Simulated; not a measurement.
Start of a relaxation of (GaP)4/(InP)6 zinc blende (001) superlattice on GaAs:

```yaml
crystal:
  lattice:
    - [4.06417, 0.00000, 0.00000]
    - [0.00000, 4.06417, 0.00000]
    - [0.00000, 0.00000, 28.96344]
  atoms:
    - { symbol: Ga, position: [0.00000, 0.00000, 0.00000] }
    - { symbol: P, position: [0.50000, 0.00000, 0.04604] }
    - { symbol: Ga, position: [0.50000, 0.50000, 0.09209] }
    - { symbol: P, position: [0.00000, 0.50000, 0.13813] }
    - { symbol: Ga, position: [0.00000, 0.00000, 0.18418] }
    - { symbol: P, position: [0.50000, 0.00000, 0.23022] }
    - { symbol: Ga, position: [0.50000, 0.50000, 0.27626] }
    - { symbol: P, position: [0.00000, 0.50000, 0.32231] }
    - { symbol: In, position: [0.00000, 0.00000, 0.37494] }
    - { symbol: P, position: [0.50000, 0.00000, 0.42758] }
    - { symbol: In, position: [0.50000, 0.50000, 0.48022] }
    - { symbol: P, position: [0.00000, 0.50000, 0.53286] }
    - { symbol: In, position: [0.00000, 0.00000, 0.58549] }
    - { symbol: P, position: [0.50000, 0.00000, 0.63813] }
    - { symbol: In, position: [0.50000, 0.50000, 0.69077] }
    - { symbol: P, position: [0.00000, 0.50000, 0.74341] }
    - { symbol: In, position: [0.00000, 0.00000, 0.79604] }
    - { symbol: P, position: [0.50000, 0.00000, 0.84868] }
    - { symbol: In, position: [0.50000, 0.50000, 0.90132] }
    - { symbol: P, position: [0.00000, 0.50000, 0.95396] }
```

Method: PBE (plane waves to 420 eV, PAW). Spin–orbit coupling is left out. Its k-point mesh 6×6×1, Fermi–Dirac width 0.01 eV.

Held fixed: cell quantities a, b, angles; free forces relaxed under 0.02 eV/Å.

Question: What does it relax into, and how much energy is released?

Answer: The energy falls by 0.023 eV, and the end has space group P-4m2, which the start had and the run cannot lower.

```yaml
crystal:
  lattice:
    - [4.06417, 0.00000, 0.00000]
    - [0.00000, 4.06417, 0.00000]
    - [0.00000, 0.00000, 29.11238]
  atoms:
    - { symbol: Ga, position: [0.00000, 0.00000, 0.00167] }
    - { symbol: P, position: [0.50000, 0.00000, 0.04719] }
    - { symbol: Ga, position: [0.50000, 0.50000, 0.09266] }
    - { symbol: P, position: [0.00000, 0.50000, 0.13813] }
    - { symbol: Ga, position: [0.00000, 0.00000, 0.18361] }
    - { symbol: P, position: [0.50000, 0.00000, 0.22907] }
    - { symbol: Ga, position: [0.50000, 0.50000, 0.27460] }
    - { symbol: P, position: [0.00000, 0.50000, 0.31969] }
    - { symbol: In, position: [0.00000, 0.00000, 0.37308] }
    - { symbol: P, position: [0.50000, 0.00000, 0.42604] }
    - { symbol: In, position: [0.50000, 0.50000, 0.47906] }
    - { symbol: P, position: [0.00000, 0.50000, 0.53208] }
    - { symbol: In, position: [0.00000, 0.00000, 0.58511] }
    - { symbol: P, position: [0.50000, 0.00000, 0.63813] }
    - { symbol: In, position: [0.50000, 0.50000, 0.69116] }
    - { symbol: P, position: [0.00000, 0.50000, 0.74418] }
    - { symbol: In, position: [0.00000, 0.00000, 0.79721] }
    - { symbol: P, position: [0.50000, 0.00000, 0.85022] }
    - { symbol: In, position: [0.50000, 0.50000, 0.90319] }
    - { symbol: P, position: [0.00000, 0.50000, 0.95657] }
```
